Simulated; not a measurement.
Fe2P (P-62m, No. 189) was calculated with r²SCAN+rVV10 (plane waves, PAW).

Settings: plane-wave cutoff 560 eV, 12×12×16 k mesh (along the axes of the cell as run), Fermi–Dirac smearing 0.05 eV, spin-polarised with parallel moments, scalar-relativistic PAW data made under PBE.

Response to compression and expansion:

Shape and atoms are relaxed at each volume.

| V (Å³/atom) | P (GPa) | moment (μB per cell of 9 atoms) | c (Å) | a (Å) |
|---|---|---|---|---|
| 10.433 | 10.49 | 9.27 | 3.340 | 5.698 |
| 10.650 | 4.92 | 9.33 | 3.366 | 5.734 |
| 10.867 | 0.00 | 9.40 | 3.392 | 5.770 |
| 11.085 | -4.34 | 9.48 | 3.418 | 5.805 |
| 11.302 | -8.17 | 9.60 | 3.444 | 5.840 |

Note: the magnetic order was assumed, not searched for or taken from measurement; the bulk modulus comes from volumes at which shape and atoms were relaxed.
